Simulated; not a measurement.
Start from a 16-atom supercell of KI in the rock salt structure (space group Fm-3m, No. 225) at its relaxed geometry.

```xyz
16
Lattice="0.0000 7.0065 7.0065 7.0065 0.0000 7.0065 7.0065 7.0065 0.0000" Properties=species:S:1:pos:R:3 pbc="T T T"
I      0.0000     0.0000     0.0000
I      3.5033     3.5033     0.0000
I      3.5033     0.0000     3.5033
I      7.0065     3.5033     3.5033
I      0.0000     3.5033     3.5033
I      3.5033     7.0065     3.5033
I      3.5033     3.5033     7.0065
I      7.0065     7.0065     7.0065
K      3.5033     3.5033     3.5033
K      7.0065     7.0065     3.5033
K      7.0065     3.5033     7.0065
K     10.5098     7.0065     7.0065
K      3.5033     7.0065     7.0065
K      7.0065    10.5098     7.0065
K      7.0065     7.0065    10.5098
K     10.5098    10.5098    10.5098
```

Method: Kohn–Sham DFT with the PBEsol functional, run with PAW and 420 eV plane waves, spin-orbit coupling left out.

One neutral defect a cell, atoms relaxed at fixed cell.

One change was made to it. Results:

```tsv
quantity	base	after
largest displacement of a host atom from its site in the perfect cell	–	0.30 Å
pressure	0.0 GPa	0.3 GPa
```

### Question
Name the change that was made.
A) H interstitial (started 2.48 Å from the nearest host atom), symmetric start
B) I on a K site (antisite)
C) Sb on a I site, symmetric start
D) I interstitial (started 2.74 Å from the nearest host atom)

### Answer
B, I on a K site (antisite). For comparison, the largest displacement of a host atom from its site in the perfect cell in the other runs: Sb on a I site, symmetric start gives 0.05 Å; H interstitial (started 2.48 Å from the nearest host atom), symmetric start gives 0.10 Å; I interstitial (started 2.74 Å from the nearest host atom) gives 0.75 Å.

KI itself is non-magnetic; the defect cells were run spin-polarised from one set of starting moments each, so other spin states of the defects were not ruled out. In so small a cell the defect repeats every 9.9 Å: this is an ordered compound, not a dilute defect. The 3 × 3 × 3 k-mesh was chosen for an insulator and would be coarse for any defect cell without a gap. Defects with a symmetric start kept the site's symmetry and may sit on a saddle; the others started slightly shaken.
